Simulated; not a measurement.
# VO2 under a change: isotropic strain +1.88 %

Base system: VO₂ in the rutile structure (space group P4_2/mnm, No. 136; a = 4.540 Å, c = 2.830 Å; ferromagnetic).

Modification: every lattice vector is stretched by 1.88 %, atoms relaxed at fixed cell.

The values are results of r2SCAN, no spin-orbit coupling, not measurements. Settings: 10×10×16 k-points, 0.05 eV Fermi–Dirac smearing.

The volume per atom rises by 0.56 Å³ to 10.28 Å³ and the space group remains P4_2/mnm (No. 136). The shortest interatomic distance rises by 0.0176 Å to 1.927 Å and the energy increases by 21 meV/atom. The pressure (mean of the normal stresses, compression positive) goes from zero to -11.5 GPa and the band gap stays zero. The magnetic state remains ferromagnetic and the largest internal atomic displacement comes out as 0.027 Å.

The magnetic state is the one reached from the starting moments; the real material's order can differ, and small cells can't hold many antiferromagnetic ones. No phonon test of stability was made. No Hubbard U is applied, and correlation can decide whether such a compound is a metal.
